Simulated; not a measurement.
**(GaAs)7/(MgS)7 wurtzite (11-20) superlattice on GaAs (GaAs and MgS held in this type, which need not be the stable form)**

A (11-20) superlattice of 7 layers of GaAs and 7 of MgS (both in the wurtzite type), in-plane lattice that of GaAs; the cell holds Ga14As14Mg14S14 (GaAs and MgS held in this type, which need not be the stable form). Offsets are the edge of MgS less that of GaAs.

Methods: PBE (plane waves to 420 eV, PAW); HSE06 (plane waves to 420 eV, PAW). Geometries and values that name no level are of the first. No spin–orbit coupling; PBE gaps are too small against experiment. Its k-point mesh 5×5×1, Fermi–Dirac width 0.01 eV. HSE06 ran on meshes of its own (3×3×1, 3×3×5); its edges and gaps are taken over the mesh and over extra points off it, mostly where PBE has its edges.

period: 28.24 Å
in-plane lattice vector: 7.013 Å
strain of bulk MgS held on this lattice, in plane and along the normal: -0.14 and +2.79 %, then -1.16 %
PBE gap of the superlattice over the mesh and listed points off it: 0.68 eV
HSE06 gap of the superlattice over the mesh and listed points off it: 1.46 eV
valence offset, MgS less GaAs (PBE): -2.17 eV
valence offset, MgS less GaAs (HSE06 edges on the PBE line-up): -2.51 eV

```xyz
56
Lattice="7.0127 0.0000 0.0000 0.0000 6.6741 0.0000 0.0000 0.0000 28.2430" Properties=species:S:1:pos:R:3 pbc="T T T"
Ga    -0.0327    -0.0617     0.1050
As    -0.0078     2.4069     0.0026
Ga     4.7078     3.2754     0.1050
As     4.6830     5.7440     0.0026
Ga     3.5622    -0.1308     2.0490
As     3.4596     2.3699     2.0437
Ga     1.1129     3.2062     2.0490
As     1.2155     5.7070     2.0437
Ga     0.0201    -0.1180     4.0651
As    -0.0197     2.3789     4.0861
Ga     4.6551     3.2190     4.0651
As     4.6948     5.7160     4.0861
Ga     3.5217    -0.1132     6.1002
As     3.4906     2.3830     6.1002
Ga     1.1534     3.2239     6.1002
As     1.1845     5.7201     6.1002
Ga     0.0201    -0.1180     8.1352
As    -0.0197     2.3789     8.1143
Ga     4.6551     3.2190     8.1352
As     4.6948     5.7160     8.1143
Ga     3.5622    -0.1308    10.1514
As     3.4596     2.3699    10.1566
Ga     1.1129     3.2062    10.1514
As     1.2155     5.7070    10.1566
Ga    -0.0327    -0.0617    12.0954
As    -0.0078     2.4069    12.1978
Ga     4.7078     3.2754    12.0954
As     4.6830     5.7440    12.1978
Mg     3.4469     0.1080    14.2339
S      3.5712     2.6007    14.1613
Mg     1.2282     3.4450    14.2339
S      1.1040     5.9377    14.1613
Mg    -0.0475     0.1281    16.1933
S      0.0297     2.6174    16.2351
Mg     4.7226     3.4652    16.1933
S      4.6454     5.9544    16.2351
Mg     3.4848     0.1312    18.2305
S      3.5188     2.6275    18.2017
Mg     1.1903     3.4682    18.2305
S      1.1563     5.9646    18.2017
Mg    -0.0115     0.1245    20.2217
S      0.0033     2.6223    20.2217
Mg     4.6866     3.4616    20.2217
S      4.6718     5.9594    20.2217
Mg     3.4848     0.1312    22.2128
S      3.5188     2.6275    22.2416
Mg     1.1903     3.4682    22.2128
S      1.1563     5.9646    22.2416
Mg    -0.0475     0.1281    24.2501
S      0.0297     2.6174    24.2082
Mg     4.7226     3.4652    24.2501
S      4.6454     5.9544    24.2082
Mg     3.4469     0.1080    26.2094
S      3.5712     2.6007    26.2820
Mg     1.2282     3.4450    26.2094
S      1.1040     5.9377    26.2820
```
